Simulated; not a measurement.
A relaxation of the atoms of K₃FeF₆ (P1, 10 atoms in the cell) with the program.

Method: PBEsol+U, default PAW files made with PBE (plane waves).

The change in words: atoms moved at random; relax: default → atoms; relax.f_tol: default → 0.005 eV/Å. Reference geometry:
```yaml
crystal:
  lattice:
    - [0.00000, 4.38094, 4.38094]
    - [4.38094, 0.00000, 4.38094]
    - [4.38094, 4.38094, 0.00000]
  atoms:
    - { symbol: K, position: [0.24367, 0.26896, 0.26159] }
    - { symbol: K, position: [0.75119, 0.75274, 0.74806] }
    - { symbol: K, position: [0.49689, 0.50364, 0.49788] }
    - { symbol: Fe, position: [0.99330, 0.98534, 0.01665], spin: 4.0 }
    - { symbol: F, position: [0.80014, 0.21496, 0.21838] }
    - { symbol: F, position: [0.20977, 0.78909, 0.80011] }
    - { symbol: F, position: [0.19447, 0.76602, 0.23420] }
    - { symbol: F, position: [0.78155, 0.21525, 0.76678] }
    - { symbol: F, position: [0.23184, 0.21395, 0.75674] }
    - { symbol: F, position: [0.79717, 0.79005, 0.19962] }
```
(The spins are starting values, not results.)

Reference input (self-consistent single point, DFT, PBEsol+U, plane waves, default PAW files made with PBE): kpoints.mp_grid.grid = 3 3 3; hamiltonian.xc = pbesol; hamiltonian.pseudopotentials = {kind: paw} (the program's default PAW files); hamiltonian.hubbard.sites = [{species: Fe, l: d, u_eff: 5.3}] eV; magnetization.spin_polarized = true; scf.occupations.method = gaussian; scf.occupations.width = 0.05 eV. This run's input differs from it in these lines:

Input:
```diff
@@ -7,12 +7,12 @@
   atoms:
-    - { symbol: K, position: [0.243668, 0.268960, 0.261588] }
-    - { symbol: K, position: [0.751190, 0.752745, 0.748060] }
-    - { symbol: K, position: [0.496887, 0.503643, 0.497879] }
-    - { symbol: Fe, position: [-0.006697, -0.014664, 0.016647], spin: 4.0 }
-    - { symbol: F, position: [0.800144, 0.214959, 0.218379] }
-    - { symbol: F, position: [0.209774, 0.789086, 0.800107] }
-    - { symbol: F, position: [0.194473, 0.766015, 0.234198] }
-    - { symbol: F, position: [0.781550, 0.215254, 0.766778] }
-    - { symbol: F, position: [0.231841, 0.213952, 0.756741] }
-    - { symbol: F, position: [0.797169, 0.790050, 0.199623] }
+    - { symbol: K, position: [0.245475, 0.273739, 0.259127] }
+    - { symbol: K, position: [0.750817, 0.756116, 0.746662] }
+    - { symbol: K, position: [0.498608, 0.499375, 0.503444] }
+    - { symbol: Fe, position: [-0.013098, -0.018273, 0.019681], spin: 4.0 }
+    - { symbol: F, position: [0.798528, 0.218859, 0.213788] }
+    - { symbol: F, position: [0.216035, 0.785618, 0.800158] }
+    - { symbol: F, position: [0.195145, 0.762892, 0.235996] }
+    - { symbol: F, position: [0.788685, 0.216654, 0.764190] }
+    - { symbol: F, position: [0.227560, 0.213732, 0.755758] }
+    - { symbol: F, position: [0.792244, 0.791289, 0.201196] }
 kpoints:
@@ -27,2 +27,4 @@
   occupations: { method: gaussian, width: 0.05 }
+relax:
+  f_tol: 0.005
 output:
```

Output (repeated stretches shortened):

```
   [... SCF lines of the steps left out ...]
relax step   1: F+E_penalty+E_count = -13805.96025869 eV  Δ(F+E_penalty+E_count) = +0.000e0 eV  max|allowed force component| = 5.943e0 eV/Å  Δτ_max = 0.0000 Å  (14 SCF iters, dr2 threshold 6.25e-7 eV, accepted)
relax step   2: F+E_penalty+E_count = -13806.51835598 eV  Δ(F+E_penalty+E_count) = -5.581e-1 eV  max|allowed force component| = 3.272e0 eV/Å  Δτ_max = 0.1682 Å  (6 SCF iters, dr2 threshold 1.00e-4 eV, accepted)
   [... lines left out ...]
relax step   9: F+E_penalty+E_count = -13807.08332553 eV  Δ(F+E_penalty+E_count) = -2.583e-4 eV  max|allowed force component| = 3.534e-3 eV/Å  Δτ_max = 0.0245 Å  (8 SCF iters, accepted)
relax step  10: F+E_penalty+E_count = -13807.08329387 eV  Δ(F+E_penalty+E_count) = +3.167e-5 eV  max|allowed force component| = 7.449e-3 eV/Å  Δτ_max = 0.0069 Å  (6 SCF iters, rejected (line search))
relax step  11: F+E_penalty+E_count = -13807.08334637 eV  Δ(F+E_penalty+E_count) = -2.083e-5 eV  max|allowed force component| = 1.290e-3 eV/Å  Δτ_max = 0.0034 Å  (6 SCF iters, accepted)
Magnetization: 5.0000 μB (45.0000 up, 40.0000 down)
Absolute magnetization: 5.0202 μB (∫|ρ↑−ρ↓|, with the PAW one-centre terms)
Spin contamination: 0.0026 ħ² per cell (⟨S²⟩ above its minimum at these occupations)
Per-site moments (μB) at R_I (Å): [(0.0009091947633286243, 1.0741019638929148), (0.0009092136920739351, 1.0741155739518478), (0.004709790316706523, 1.0455298850008246), (4.054267504208467, 0.8062003636658565), (0.08363273392139228, [...]
Free energy (F): -13807.083346 eV
Internal energy: -13807.083346 eV  (E = F + TS)
E sigma→0 (E₀):  -13807.083346 eV
Fermi energy:    3.893213 eV
--- Forces (eV/Å), atoms counted from 1 ---
  atom   1  K      0.00066174    -0.00037601    -0.00043730
  atom   2  K     -0.00067804     0.00028300     0.00035953
  atom   3  K     -0.00004480    -0.00000492    -0.00005403
   [... lines left out ...]
Crystal: 10 atoms, lattice volume = 168.163 Å³
preconditioner: auto → Kerker (q_TF=auto, 2.435 Å⁻¹)
spin=Collinear: Kerker preconditioning applied to the charge; magnetization (m = ρ↑ − ρ↓) channel mixes plain (no charge-response kernel on spin).
preconditioner: auto → Resta (q_TF=auto, 2.435 Å⁻¹)
spin=Collinear: Resta preconditioning applied to the charge; magnetization (m = ρ↑ − ρ↓) channel mixes plain (no charge-response kernel on spin).
spin-set hold released at iteration 11 (site moments contracting)
Absolute magnetization: 5.0202 μB (∫|ρ↑−ρ↓|, with the PAW one-centre terms)
Free energy (F): -13807.083346 eV
Fermi energy:    3.893213 eV
   [... lines left out ...]
    - { symbol: F, position: [0.15328254175115047, 0.7329438906087313, 0.27826828890248795] }
    - { symbol: F, position: [0.8466900425674386, 0.2670899641176059, 0.7217425872530346] }
    - { symbol: F, position: [0.3144022483264141, 0.10688967910101482, 0.7914949002269537] }
    - { symbol: F, position: [0.6855967219409365, 0.8931141058318222, 0.20841160429372174] }
```

The run converged. 

Summary of the result:
| Property | Result |
|---|---|
| Free energy E − TS (on the zero of these files) | -13807.0833 eV |
| Top of the valence band (on the code's own zero) | 1.92 eV |
| Gap on the k-point mesh | 3.94 eV |
| Pressure | -0.38 GPa |
| Largest force (vector length) | 0.001 eV/Å |
| Size of the cell's spin moment | 5.00 μB |
| Hubbard energy | 1.509 eV |
| Relaxation steps | 11 |

The starting cell comes from a database of computed structures (which also holds hypothetical and non-ambient phases and stackings), without a prior relaxation at this level. Its atoms were displaced at random from the sites of space group no. 225. For this run, on top of that: atoms moved at random. With one magnetic atom in the cell only a parallel order is possible. With U or open f shells several self-consistent states can exist. The program's pressure includes its estimate of the finite-basis (Pulay) stress.

These are the values that this program gave, and no reference: magnets with a U can end in a higher state.

Cost on one core of a shared machine: roughly 5 min.
